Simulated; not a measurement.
Where the default PAW files enter, the runs use the earlier of the program's two default sets.

By PBEsol, the system below comes out a metal.

Crystal: Sb (I4/mcm, not sure to be the ambient phase, 4 atoms a cell, 32.9 Å³ an atom); planes in its conventional cell.

Level of theory: PBEsol (plane waves, PAW).

Ballistic conductance counts the channels of both spins, as a mean over 0.1 eV about the Fermi level; spin-orbit coupling is left out.

```tsv
plane	area (Å²)	G/A (10¹⁵ S/m²)
(110)	23.1	0.46
(100)	32.7	…
(101)	36.4	…
```

Problem. Fill in the missing entries.

Solution. 
- (100), G/A (10¹⁵ S/m²): 0.47
- (101), G/A (10¹⁵ S/m²): 1.0
